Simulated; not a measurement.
CaO under load (space group Fm-3m), PBE, rigid bands run with an electronic-structure code. Condition of this run: hydrostatic pressure of 2.2 GPa (compression positive) (the target of the relaxation). Band gap 3.64 eV, N_c = 3.86e19 cm⁻³ and N_v = 1.51e20 cm⁻³ at 300 K, conductivity masses of 0.561 mₑ (electrons) and 1.34 mₑ (holes). Take k_BT = 0.02585 eV.

Find the intrinsic carrier density and the intrinsic Fermi level.

n_i = √(N_c N_v) exp(−E_g/2k_BT) = 7.63e19 × exp(−70.40) = 2.0e-11 cm⁻³. The level lies (k_BT/2) ln(N_v/N_c) = 18 meV from mid-gap (positive towards the conduction band). Each 0.1 eV added to the gap lowers n_i by a factor of 6.9.

A film of it is 3 nm thick. Estimate the confinement energies in an infinite well.

ħ²π²/(2m t²) = 0.376 eV·nm²/(m/mₑ × t²) gives 74.5 meV for electrons and 31.2 meV for holes, so the gap would widen to about 3.75 eV. Finite barriers and nonparabolic bands lower this, and with several valleys or bands the heaviest mass along the normal sets the lowest level, not this average.

What thermal injection velocity √(2k_BT/πm) limits a ballistic channel?

7.18e6 cm/s for electrons and 4.65e6 cm/s for holes, a ratio of √(m_h/m_e) = 1.55, for dilute carriers.

Rigid bands with the computed gap; masses take one relaxation time for all states. Spin-orbit coupling is left out; where it splits the top of the valence band, N_v and the p-type Seebeck coefficient come out somewhat high without it. Geometry: cell and atoms relaxed with PBEsol.
